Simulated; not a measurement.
Cell and atoms of amorphous Si30O60 on polar orthorhombic ZrO2 (001): Atoms 1 to 120 are the crystal's; the lateral cell is the crystal's, and c was relaxed. No test for moments was run.

```yaml
crystal:
  lattice:
    - [10.64758, 0.00000, 0.00000]
    - [0.00000, 10.19590, 0.00000]
    - [0.00000, 0.00000, 26.20237]
  atoms:
    - { symbol: O, position: [0.15941, 0.19488, 0.01043] }
    - { symbol: O, position: [0.38031, 0.19232, 0.01247] }
    - { symbol: O, position: [0.14145, 0.71775, 0.00871] }
    - { symbol: O, position: [0.36655, 0.67710, 0.01615] }
    - { symbol: O, position: [0.69720, 0.38428, 0.98353] }
    - { symbol: O, position: [0.88993, 0.19512, 0.01201] }
    - { symbol: O, position: [0.61587, 0.71205, 0.01213] }
    - { symbol: O, position: [0.89525, 0.65570, 0.01284] }
    - { symbol: O, position: [0.46983, 0.44362, 0.01216] }
    - { symbol: O, position: [0.16331, 0.97951, 0.04183] }
    - { symbol: O, position: [0.39254, 0.96636, 0.03636] }
    - { symbol: O, position: [0.18793, 0.48359, 0.02266] }
    - { symbol: O, position: [0.94696, 0.41377, 0.07110] }
    - { symbol: O, position: [0.66674, 0.09990, 0.01841] }
    - { symbol: O, position: [0.87835, 0.96754, 0.04181] }
    - { symbol: O, position: [0.71471, 0.52810, 0.07716] }
    - { symbol: O, position: [0.13558, 0.24217, 0.10570] }
    - { symbol: O, position: [0.37842, 0.20834, 0.11017] }
    - { symbol: O, position: [0.13897, 0.73513, 0.10974] }
    - { symbol: O, position: [0.39415, 0.71237, 0.11017] }
    - { symbol: O, position: [0.61550, 0.27381, 0.09815] }
    - { symbol: O, position: [0.86672, 0.19718, 0.11032] }
    - { symbol: O, position: [0.63721, 0.75819, 0.10830] }
    - { symbol: O, position: [0.89078, 0.71250, 0.10963] }
    - { symbol: O, position: [0.32242, 0.45213, 0.12138] }
    - { symbol: O, position: [0.05887, 0.01339, 0.13631] }
    - { symbol: O, position: [0.31704, 0.94021, 0.13775] }
    - { symbol: O, position: [0.07356, 0.51438, 0.14368] }
    - { symbol: O, position: [0.82115, 0.43170, 0.17041] }
    - { symbol: O, position: [0.57544, 0.01689, 0.12860] }
    - { symbol: O, position: [0.81160, 0.92938, 0.16430] }
    - { symbol: O, position: [0.55596, 0.52777, 0.14740] }
    - { symbol: O, position: [0.11823, 0.26167, 0.20578] }
    - { symbol: O, position: [0.36562, 0.21836, 0.20710] }
    - { symbol: O, position: [0.12463, 0.75675, 0.20786] }
    - { symbol: O, position: [0.37262, 0.71505, 0.20771] }
    - { symbol: O, position: [0.61794, 0.24984, 0.20111] }
    - { symbol: O, position: [0.87955, 0.20445, 0.20775] }
    - { symbol: O, position: [0.62321, 0.75430, 0.20681] }
    - { symbol: O, position: [0.87661, 0.70017, 0.21025] }
    - { symbol: O, position: [0.42842, 0.45048, 0.23260] }
    - { symbol: O, position: [0.18640, 0.02869, 0.23170] }
    - { symbol: O, position: [0.43916, 0.95202, 0.23063] }
    - { symbol: O, position: [0.18242, 0.52620, 0.23611] }
    - { symbol: O, position: [0.93508, 0.44357, 0.26845] }
    - { symbol: O, position: [0.68373, 0.03328, 0.23680] }
    - { symbol: O, position: [0.95126, 0.93715, 0.24352] }
    - { symbol: O, position: [0.68359, 0.52786, 0.24091] }
    - { symbol: O, position: [0.13252, 0.26162, 0.30620] }
    - { symbol: O, position: [0.38265, 0.22894, 0.30647] }
    - { symbol: O, position: [0.12903, 0.76454, 0.30631] }
    - { symbol: O, position: [0.37852, 0.72408, 0.30543] }
    - { symbol: O, position: [0.63234, 0.27383, 0.30105] }
    - { symbol: O, position: [0.87461, 0.22151, 0.30563] }
    - { symbol: O, position: [0.62711, 0.77205, 0.30439] }
    - { symbol: O, position: [0.87270, 0.72020, 0.30890] }
    - { symbol: O, position: [0.30687, 0.46002, 0.33319] }
    - { symbol: O, position: [0.06501, 0.03645, 0.33239] }
    - { symbol: O, position: [0.31052, 0.96201, 0.32332] }
    - { symbol: O, position: [0.06086, 0.54204, 0.34044] }
    - { symbol: O, position: [0.81190, 0.46302, 0.36509] }
    - { symbol: O, position: [0.55898, 0.04090, 0.32786] }
    - { symbol: O, position: [0.80761, 0.95992, 0.32770] }
    - { symbol: O, position: [0.56309, 0.53785, 0.33220] }
    - { symbol: O, position: [0.10662, 0.29092, 0.40926] }
    - { symbol: O, position: [0.36591, 0.23930, 0.40799] }
    - { symbol: O, position: [0.11106, 0.78639, 0.40676] }
    - { symbol: O, position: [0.35976, 0.73477, 0.40437] }
    - { symbol: O, position: [0.61360, 0.27564, 0.39997] }
    - { symbol: O, position: [0.86848, 0.23492, 0.40640] }
    - { symbol: O, position: [0.60449, 0.77764, 0.40390] }
    - { symbol: O, position: [0.85983, 0.73050, 0.40769] }
    - { symbol: O, position: [0.42099, 0.48008, 0.42749] }
    - { symbol: O, position: [0.18626, 0.05971, 0.42339] }
    - { symbol: O, position: [0.41327, 0.97773, 0.41513] }
    - { symbol: O, position: [0.17383, 0.55501, 0.43198] }
    - { symbol: O, position: [0.91892, 0.47734, 0.46779] }
    - { symbol: O, position: [0.66936, 0.03495, 0.41986] }
    - { symbol: O, position: [0.91739, 0.97442, 0.42071] }
    - { symbol: O, position: [0.66252, 0.55892, 0.43675] }
    - { symbol: Zr, position: [0.27256, 0.32355, 0.05500] }
    - { symbol: Zr, position: [0.01620, 0.11130, 0.06051] }
    - { symbol: Zr, position: [0.27239, 0.81860, 0.06172] }
    - { symbol: Zr, position: [0.01976, 0.59867, 0.06291] }
    - { symbol: Zr, position: [0.76961, 0.34411, 0.05215] }
    - { symbol: Zr, position: [0.51829, 0.11233, 0.06242] }
    - { symbol: Zr, position: [0.77441, 0.77595, 0.04246] }
    - { symbol: Zr, position: [0.52926, 0.60704, 0.06189] }
    - { symbol: Zr, position: [0.48076, 0.35031, 0.15716] }
    - { symbol: Zr, position: [0.23341, 0.10940, 0.15892] }
    - { symbol: Zr, position: [0.49233, 0.84485, 0.15718] }
    - { symbol: Zr, position: [0.23883, 0.60876, 0.16134] }
    - { symbol: Zr, position: [0.98339, 0.33942, 0.15092] }
    - { symbol: Zr, position: [0.73905, 0.10711, 0.16043] }
    - { symbol: Zr, position: [0.98582, 0.84062, 0.16124] }
    - { symbol: Zr, position: [0.73326, 0.61122, 0.15736] }
    - { symbol: Zr, position: [0.26305, 0.35345, 0.25570] }
    - { symbol: Zr, position: [0.01826, 0.12067, 0.25703] }
    - { symbol: Zr, position: [0.26833, 0.85403, 0.25327] }
    - { symbol: Zr, position: [0.01514, 0.62609, 0.26188] }
    - { symbol: Zr, position: [0.76972, 0.35277, 0.24756] }
    - { symbol: Zr, position: [0.51411, 0.12613, 0.25531] }
    - { symbol: Zr, position: [0.77016, 0.85797, 0.25213] }
    - { symbol: Zr, position: [0.51839, 0.62278, 0.25593] }
    - { symbol: Zr, position: [0.48138, 0.36847, 0.35265] }
    - { symbol: Zr, position: [0.23838, 0.12866, 0.35291] }
    - { symbol: Zr, position: [0.47890, 0.86656, 0.34962] }
    - { symbol: Zr, position: [0.23041, 0.63472, 0.35572] }
    - { symbol: Zr, position: [0.97845, 0.36286, 0.34806] }
    - { symbol: Zr, position: [0.72999, 0.13418, 0.35067] }
    - { symbol: Zr, position: [0.97169, 0.86789, 0.35251] }
    - { symbol: Zr, position: [0.72297, 0.64494, 0.35858] }
    - { symbol: Zr, position: [0.25733, 0.38699, 0.44605] }
    - { symbol: Zr, position: [0.01038, 0.12403, 0.44951] }
    - { symbol: Zr, position: [0.24985, 0.88213, 0.44780] }
    - { symbol: Zr, position: [0.00537, 0.64536, 0.45775] }
    - { symbol: Zr, position: [0.76452, 0.39099, 0.44071] }
    - { symbol: Zr, position: [0.51573, 0.12636, 0.44425] }
    - { symbol: Zr, position: [0.75491, 0.87440, 0.45676] }
    - { symbol: Zr, position: [0.49741, 0.65327, 0.45436] }
    - { symbol: Si, position: [0.28879, 0.67469, 0.88187] }
    - { symbol: Si, position: [0.45243, 0.84682, 0.64817] }
    - { symbol: Si, position: [0.69556, 0.45235, 0.65059] }
    - { symbol: Si, position: [0.59031, 0.77357, 0.77961] }
    - { symbol: Si, position: [0.86598, 0.06109, 0.55462] }
    - { symbol: Si, position: [0.01662, 0.76265, 0.85669] }
    - { symbol: Si, position: [0.65586, 0.60078, 0.87771] }
    - { symbol: Si, position: [0.51498, 0.17747, 0.88394] }
    - { symbol: Si, position: [0.48753, 0.88407, 0.52857] }
    - { symbol: Si, position: [0.01100, 0.21702, 0.81609] }
    - { symbol: Si, position: [0.05782, 0.81476, 0.74559] }
    - { symbol: Si, position: [0.32131, 0.65602, 0.76520] }
    - { symbol: Si, position: [0.80387, 0.06089, 0.99196] }
    - { symbol: Si, position: [0.07219, 0.11217, 0.70517] }
    - { symbol: Si, position: [0.82687, 0.63556, 0.72314] }
    - { symbol: Si, position: [0.36156, 0.94425, 0.90580] }
    - { symbol: Si, position: [0.88302, 0.49538, 0.82214] }
    - { symbol: Si, position: [0.37132, 0.41869, 0.56487] }
    - { symbol: Si, position: [0.81117, 0.16901, 0.66047] }
    - { symbol: Si, position: [0.02108, 0.84754, 0.53103] }
    - { symbol: Si, position: [0.24475, 0.60813, 0.98917] }
    - { symbol: Si, position: [0.77800, 0.09182, 0.87253] }
    - { symbol: Si, position: [0.60329, 0.00849, 0.71544] }
    - { symbol: Si, position: [0.27034, 0.06838, 0.00615] }
    - { symbol: Si, position: [0.59162, 0.38944, 0.54804] }
    - { symbol: Si, position: [0.28186, 0.11720, 0.82493] }
    - { symbol: Si, position: [0.55759, 0.41179, 0.96056] }
    - { symbol: Si, position: [0.79490, 0.84193, 0.91332] }
    - { symbol: Si, position: [0.41290, 0.54007, 0.66786] }
    - { symbol: Si, position: [0.33347, 0.06733, 0.70663] }
    - { symbol: O, position: [0.60389, 0.93524, 0.77185] }
    - { symbol: O, position: [0.89754, 0.78665, 0.49969] }
    - { symbol: O, position: [0.55073, 0.46855, 0.67180] }
    - { symbol: O, position: [0.26698, 0.57000, 0.92919] }
    - { symbol: O, position: [0.81728, 0.11479, 0.93152] }
    - { symbol: O, position: [0.73669, 0.07928, 0.70281] }
    - { symbol: O, position: [0.70620, 0.71237, 0.74673] }
    - { symbol: O, position: [0.10097, 0.70989, 0.52418] }
    - { symbol: O, position: [0.44753, 0.74617, 0.75799] }
    - { symbol: O, position: [0.76499, 0.00200, 0.51444] }
    - { symbol: O, position: [0.76460, 0.89976, 0.97032] }
    - { symbol: O, position: [0.95047, 0.16520, 0.52024] }
    - { symbol: O, position: [0.31938, 0.60801, 0.82570] }
    - { symbol: O, position: [0.94592, 0.83706, 0.90305] }
    - { symbol: O, position: [0.78518, 0.12633, 0.60127] }
    - { symbol: O, position: [0.03287, 0.19718, 0.75517] }
    - { symbol: O, position: [0.96731, 0.36519, 0.83037] }
    - { symbol: O, position: [0.49141, 0.02967, 0.90801] }
    - { symbol: O, position: [0.96148, 0.61700, 0.84595] }
    - { symbol: O, position: [0.00918, 0.84594, 0.80345] }
    - { symbol: O, position: [0.10686, 0.95214, 0.49794] }
    - { symbol: O, position: [0.07110, 0.95342, 0.71543] }
    - { symbol: O, position: [0.15857, 0.75193, 0.87578] }
    - { symbol: O, position: [0.46262, 0.88465, 0.58864] }
    - { symbol: O, position: [0.95027, 0.72892, 0.71545] }
    - { symbol: O, position: [0.69375, 0.44817, 0.58772] }
    - { symbol: O, position: [0.59222, 0.69953, 0.83496] }
    - { symbol: O, position: [0.37354, 0.79786, 0.50045] }
    - { symbol: O, position: [0.28949, 0.07146, 0.76583] }
    - { symbol: O, position: [0.96315, 0.15369, 0.66474] }
    - { symbol: O, position: [0.38787, 0.78591, 0.90360] }
    - { symbol: O, position: [0.58545, 0.89053, 0.67350] }
    - { symbol: O, position: [0.48346, 0.11226, 0.70789] }
    - { symbol: O, position: [0.32928, 0.47415, 0.62063] }
    - { symbol: O, position: [0.28821, 0.97633, 0.85309] }
    - { symbol: O, position: [0.75919, 0.31708, 0.67028] }
    - { symbol: O, position: [0.74314, 0.69437, 0.91237] }
    - { symbol: O, position: [0.50472, 0.28481, 0.92902] }
    - { symbol: O, position: [0.78336, 0.57497, 0.66810] }
    - { symbol: O, position: [0.48511, 0.51275, 0.53347] }
    - { symbol: O, position: [0.74461, 0.49063, 0.84932] }
    - { symbol: O, position: [0.48564, 0.03712, 0.51060] }
    - { symbol: O, position: [0.60443, 0.79459, 0.50496] }
    - { symbol: O, position: [0.33935, 0.53508, 0.72313] }
    - { symbol: O, position: [0.33730, 0.92601, 0.67615] }
    - { symbol: O, position: [0.86425, 0.51435, 0.76072] }
    - { symbol: O, position: [0.47765, 0.30129, 0.57415] }
    - { symbol: O, position: [0.21330, 0.14808, 0.68117] }
    - { symbol: O, position: [0.15055, 0.19033, 0.84043] }
    - { symbol: O, position: [0.19211, 0.73430, 0.74970] }
    - { symbol: O, position: [0.65418, 0.17918, 0.85717] }
    - { symbol: O, position: [0.89774, 0.12189, 0.83550] }
    - { symbol: O, position: [0.73888, 0.93558, 0.86800] }
    - { symbol: O, position: [0.55673, 0.52795, 0.91562] }
    - { symbol: O, position: [0.65180, 0.31714, 0.49941] }
    - { symbol: O, position: [0.43044, 0.69088, 0.65038] }
    - { symbol: O, position: [0.26508, 0.38096, 0.52324] }
    - { symbol: O, position: [0.95868, 0.93868, 0.57630] }
    - { symbol: O, position: [0.40349, 0.20594, 0.84167] }
    - { symbol: O, position: [0.26815, 0.99641, 0.95058] }
```

These are PBE, scalar-relativistic without spin-orbit coupling (plane waves to 420 eV, PAW) values and carry that method's errors.

The film was packed at random, melted and quenched on the CHGNet potential while the crystal's atoms were held, annealed with the faces free, and all was then relaxed with DFT. O atoms were pushed apart under 1.9 Å during the dynamics, to hinder bonds among them. The hot cell started wider than the set density and was brought back towards it in steps. It is the lowest in DFT energy of 8 quenches. It is a model cell: composition and starting density were chosen by hand. No dispersion term was used.

Neighbours within O-O 1.58 Å, O-Zr 2.56 Å, O-Si 1.98 Å, Zr-Zr 3.41 Å, Zr-Si 2.93 Å, Si-Si 2.60 Å count as bonded. Two cations that share two anions don't count as bonded, nor two that share one unless they lie closer than Zr-Zr 3.32 Å, Zr-Si 2.85 Å, Si-Si 2.38 Å.

Q: Which bonds join crystal and film, and how many per nm² of interface (two interfaces a cell)?

A: Zr-O: 16 (7.4 per nm²), O-Si: 12 (5.5 per nm²).

Q: Give the coordination and bond lengths of the film's atoms.

A: 
The mean coordination of O is 2.10 (54 with 2, 6 with 3), the mean coordination of Si by anions comes out as 4.07 (28 with 4, 2 with 5) and the mean O-Si bond is 1.641 Å (spread 0.027 Å). The mean O-Zr bond comes out as 2.166 Å (spread 0.148 Å) and the bond angle at O is mean 131.6°, spread 18.8°. The bond angle at Si comes out as mean 109.1°, spread 9.6°.

Q: How many Si atoms have 0, 1, 2, 3 and 4 or more oxygen neighbours?

A: 4: 28, 5: 2.
